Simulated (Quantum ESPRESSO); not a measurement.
# A series of runs on SeS (Fm-3m, 2 atoms in the cell)

```
SeS
1.0
    0.00000     2.70973     2.70973
    2.70973     0.00000     2.70973
    2.70973     2.70973     0.00000
Se S
1 1
Direct
  0.50000   0.50000   0.50000
  0.00000   0.00000   0.00000
```

Base run A: PBEsol, PSlibrary ultrasoft (PBE) pseudopotentials (Quantum ESPRESSO), self-consistent single point.

Its settings: ecutwfc = 45 Ry; ecutrho = 270 Ry; occupations = smearing; smearing = mp; degauss = 0.0073499 Ry; input_dft = pbesol; potentials = {Se: Se.pbe-n-rrkjus_psl.1.0.0.UPF, S: S.pbe-n-rrkjus_psl.1.0.0.UPF}; K_POINTS = automatic 7 7 7 1 1 1; conv_thr = 1e-09 Ry; mixing_beta = 0.3.

The starting cell comes from a database of computed structures (which also holds hypothetical and non-ambient phases and stackings), without a prior relaxation at this level. The run gives no clean gap (levels at the Fermi energy touch, overlap or are partly filled at this smearing), which alone does not show that the compound is a metal.

ΔF is the free energy per atom less that of run A. 

Run A gave: pressure (GPa) -2.96; k-points 44.

Runs:
- B: K_POINTS = automatic 4 4 4 0 0 0
- C: K_POINTS = automatic 4 4 4 1 1 1
- D: K_POINTS = automatic 5 5 5 0 0 0
- E: K_POINTS = automatic 5 5 5 1 1 1
- F: K_POINTS = automatic 6 6 6 0 0 0
- G: K_POINTS = automatic 6 6 6 1 1 1
- H: K_POINTS = automatic 7 7 7 0 0 0
- I: K_POINTS = automatic 7 7 7 0 0 1

**Question.** What does run D change against A?

**Answer.** The free energy goes up by 8.9 meV/atom and the pressure goes from -2.96 to -2.09 GPa.

**Question.** What does run H change against A?

**Answer.** The free energy falls by 9.4 meV/atom and the pressure moves little (-2.96 to -2.95 GPa).

```tsv
run	ΔF (meV/atom)	pressure (GPa)	k-points
A	0.00	-2.96	44
B	-6.6	-3.52	8
C	-4.2	-3.94	10
D	8.9	-2.09	10
E	-4.3	-2.88	19
F	-6.4	-3.25	16
G	-6.1	-3.29	28
H	-9.4	-2.95	20
I	0.00	-2.96	44
```
